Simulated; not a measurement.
Step 22 of a relaxation of a melt-quenched model of amorphous Si₂₀O₃₀C₁₀H₂₀. It is a model cell: composition and starting density were chosen by hand, and all elements were melted together.

```
CH2O3Si2
1.0
   10.67853    -0.54184    -0.38875
   -0.54184    10.34408     0.17627
   -0.38875     0.17627    10.62752
Si O C H
20 30 10 20
Cartesian
  9.54258   2.43285   1.84630
  7.21292   5.10907   9.55330
  9.63897   5.65066   7.89607
  1.59209   2.42858   3.76878
  6.24921   0.20733   5.44569
  7.80505   8.42504   9.24675
  7.14979   9.80251   2.89120
  4.18631   4.31795   4.39782
  4.87396   1.23854   1.50042
  2.09653   4.82467   5.30206
  5.42087   9.88122   8.37555
  1.43011   0.20600   5.91772
  1.14012   7.59967   6.47615
  9.69801   0.77192   7.31690
  9.10288   4.48006   4.32609
 -0.50311   3.60119   9.97123
  1.69670  10.66627  10.63566
  5.40476   3.23265   6.09253
  3.52020   9.38165   6.93040
  6.00813   2.40699   9.64513
  4.39911   9.55919   5.52271
  2.91397   0.23789   6.65824
 10.36754   4.58557   8.91382
 -0.67951   2.59992   8.64739
  9.04342   3.45940   3.02101
  5.36336   2.27797   0.33812
  1.49621   0.94146   4.45926
  5.83090   1.77262   5.46869
  0.46113   2.53930   2.53647
  5.99486   5.49918   1.44596
  2.69129   1.21441   9.16155
  1.95042   1.86549   0.55144
 -0.29127   6.05353   4.86207
  4.30435   1.91289   2.87396
  1.64420   9.05260   9.99543
  3.34710   5.02976   8.51428
  6.13837   8.56776   9.04541
  6.13714   0.80396   9.22360
  3.88860   0.09358   0.92131
 -0.31749   9.79860   1.69904
  2.71453   7.94408   6.93004
  6.38626  10.21630   7.06168
  6.26550   6.62849   5.86985
  5.14195   3.03713   8.29338
  6.75307  10.29717   4.40273
  0.47281   8.99382   5.89073
  1.09387   3.55577   4.84359
  0.43011   0.95547   6.93358
  8.93794   0.74922   2.25835
  0.25149   7.11394   7.77412
  3.34268   2.93110   3.20145
  1.03103   6.23904   5.23812
  7.55465   3.35463  10.00435
  7.74120   5.70653   4.10165
  1.28650   3.33391  10.54493
  6.97612   6.20078   5.04410
  6.36987   5.49890   0.34785
  0.70049   8.46510  10.89808
  9.18042   2.77897   0.12555
  0.62064   9.57924   0.94607
  2.73372   5.00956   7.74455
  4.48139   3.77539   8.45540
  3.59056   5.96872   8.59469
  1.94455   3.38037   9.67176
  1.27288   1.75192   1.25929
  8.28423   6.51666  -0.92313
  8.64967   9.19644   8.07200
 -0.11147   7.94282  10.35826
  3.18392   3.57992   2.31708
  1.99904   3.94812   0.61135
  8.99175   3.67324   5.57360
  8.80002   1.26437   6.24349
  6.67997   3.91091   6.45078
  2.66669   0.81814   8.26783
  9.62931   0.19436   1.77230
  6.27276   5.43846   8.44453
  1.55147   7.57487   0.97751
  6.11219   0.48139   1.99366
  7.61072   6.16414   3.11307
  8.52279   9.16010  -0.22290
```

Calculation: PBE, scalar-relativistic without spin-orbit coupling (plane waves to 420 eV, PAW). Sampling: the zone centre alone; Fermi-Dirac width 0.02 eV; no spin polarisation.

**Question.** Give the forces on the atoms.

**Answer.** 
```tsv
atom	Fx	Fy	Fz
Si1	0.10	0.38	-0.35
Si2	0.09	0.05	-0.02
Si3	-0.02	0.11	-0.01
Si4	-0.03	-0.10	0.04
Si5	-0.04	0.08	-0.10
Si6	0.21	-0.21	0.00
Si7	-0.02	-0.02	-0.10
Si8	0.02	0.08	0.01
Si9	-0.06	0.12	-0.04
Si10	0.02	-0.02	0.01
Si11	0.00	-0.04	-0.01
Si12	0.03	-0.02	-0.10
Si13	-0.05	-0.06	0.02
Si14	0.15	0.03	-0.17
Si15	-0.05	0.01	0.13
Si16	0.00	0.08	0.08
Si17	0.08	-0.07	0.02
Si18	0.04	-0.05	0.13
Si19	0.02	-0.03	-0.02
Si20	0.15	-0.01	0.06
O21	0.00	-0.02	-0.04
O22	-0.03	0.00	0.02
O23	0.00	-0.16	-0.09
O24	-0.14	-0.29	0.14
O25	0.03	-0.16	0.07
O26	0.03	-0.02	-0.06
O27	0.01	0.04	0.03
O28	-0.03	0.00	0.15
O29	-0.02	-0.01	0.02
O30	0.02	-0.01	-0.07
O31	-0.06	-0.01	-0.03
O32	0.01	-0.05	-0.10
O33	-0.03	0.06	-0.05
O34	0.02	0.01	-0.04
O35	-0.07	0.01	-0.01
O36	0.04	-0.02	0.00
O37	0.00	0.08	0.01
O38	-0.16	0.00	0.05
O39	0.05	-0.09	0.01
O40	0.05	-0.06	-0.06
O41	-0.01	0.01	-0.02
O42	0.08	0.00	0.06
O43	-0.04	0.08	0.10
O44	0.04	-0.05	-0.22
O45	0.02	0.10	0.06
O46	0.07	0.00	-0.04
O47	0.00	-0.03	0.04
O48	-0.08	-0.09	0.05
O49	0.05	-0.55	0.05
O50	-0.03	0.09	0.01
C51	-0.03	0.01	0.03
C52	0.02	-0.04	0.02
C53	-0.14	0.02	-0.08
C54	0.03	-0.01	-0.19
C55	0.07	-0.01	-0.02
C56	0.06	0.00	-0.12
C57	-0.10	0.01	0.07
C58	0.00	-0.07	0.05
C59	0.11	0.01	0.04
C60	-0.08	0.15	0.14
H61	0.01	-0.01	0.01
H62	-0.09	0.06	0.09
H63	0.04	-0.03	0.00
H64	-0.04	0.00	0.04
H65	-0.02	0.12	0.08
H66	-0.03	-0.20	0.02
H67	0.10	0.72	-0.04
H68	-0.02	0.02	0.02
H69	0.01	0.00	0.03
H70	-0.01	0.00	-0.03
H71	-0.01	0.04	-0.10
H72	-0.05	-0.08	0.02
H73	0.03	0.03	0.02
H74	0.03	0.01	0.06
H75	-0.16	0.09	0.14
H76	0.03	0.00	-0.01
H77	-0.02	0.06	-0.02
H78	-0.03	0.05	-0.04
H79	-0.03	-0.13	0.15
H80	-0.14	0.00	-0.01
```
(forces in eV/Å)
